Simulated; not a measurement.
We look at the formation energy of MoPt (P4/mmm) from the elements. Reaction: Pt (fcc) + Mo (bcc) → MoPt (P4/mmm). A negative value means that the right-hand side lies lower. The value is per atom of the solid.

MoPt (P4/mmm), 2 atoms in the cell; this is a structure built by hand that this text hasn't matched to a measured one; spin state with PBE: run without spin, k-point mesh 18×18×12 on the run's own vectors.
```yaml
crystal:
  lattice:
    - [2.73099, 0.00000, 0.00000]
    - [0.00000, 2.73099, 0.00000]
    - [0.00000, 0.00000, 4.13321]
  atoms:
    - { symbol: Pt, position: [0.00000, 0.00000, 0.00000] }
    - { symbol: Mo, position: [0.50000, 0.50000, 0.50000] }
```

Pt (fcc, Fm-3m), 1 atom in the cell, k-point mesh 26×26×26 on the run's own vectors. Conventional cell: a = b = c = 3.9720 Å, α = β = γ = 90.00°.

Mo (bcc, Im-3m), 1 atom in the cell; spin state with PBE: run without spin, k-point mesh 26×26×26 on the run's own vectors. Conventional cell: a = b = c = 3.161 Å, α = β = γ = 90.00°.

Computed with an electronic-structure code (plane waves, PAW), its PAW set soft_1, cutoff 420 eV, 500 eV for r2SCAN. The structures are at rest with PBE; other levels are single points on them. Neutral cells; Fermi-Dirac smearing of at most 0.10 eV in the solids, energies taken to zero width. The lattices are those relaxed with PBE, so at other levels the solids can be strained, which adds to the spread. A dispersion term (D3(BJ), or D4 for r2SCAN) was computed beside these levels and is taken off wherever the name lacks it. Space groups of crystals are read within 0.01 Å. Static lattices, no vibrational contributions. Spin-orbit coupling is left out.

Task: Estimate the value that r2SCAN returns for this input.

Result: -0.28 eV/atom, for Pt (fcc) + Mo (bcc) → MoPt (P4/mmm).

Task: What do the other levels give, and how wide is the spread?

Result: 
```json
[
 {"Method": "PBE", "value (eV/atom)": "-0.27", "less r2SCAN": "0.01"}
]
```

The levels shown span only 0.01 eV/atom, too little to tell them apart.

The program is a first-principles code.
